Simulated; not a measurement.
NH3 on the 1x1 (0001) surface of hexagonal WC (cut with top plane W), one in a 2x2 cell, energies for each (29.6 Å²). Energies are against NH3(g), without zero-point or thermal terms; each row is named by its start.

These are PBE (plane waves to 420 eV, PAW) values and carry that method's errors.

Slab: 32 atoms with the NH3, 8.4 Å thick at the start under the adsorbate (thin: gaps and levels are the slab's own); k 6x6x1, smearing 0.1 eV, dipole-corrected; 12 atoms held, the rest relaxed; each run with such symmetry as its start has (this keeps NH3 from moving sideways from the top, over-C and hollow sites, so these rows needn't be minima); no spin, no spin-orbit, no U, no dispersion correction.

A negative adsorption energy means that the adsorbate is more stable on the surface than in its reference. Heights count from the host atoms within 0.3 Å of the top one.

| starting site | E_ads (eV) | height (Å) | nearest host atom (Å) | bonded to | Δ work function (eV) | lateral drift (Å) |
|---|---|---|---|---|---|---|
| top W | -0.92 | 2.36 | W 2.30 | W | -2.18 | 0.0 |
| over C at depth 1.4 Å | 0.00 | 3.36 | W 3.76 | none within bonding distance | -1.75 | 0.0 |
| hollow W-W-W | -0.08 | 2.58 | W 3.08 | none within bonding distance | -2.12 | 0.0 |
| bridge W-W (span 2.9 Å) | -0.92 | 2.36 | W 2.30 | W | -2.18 | 1.5 |
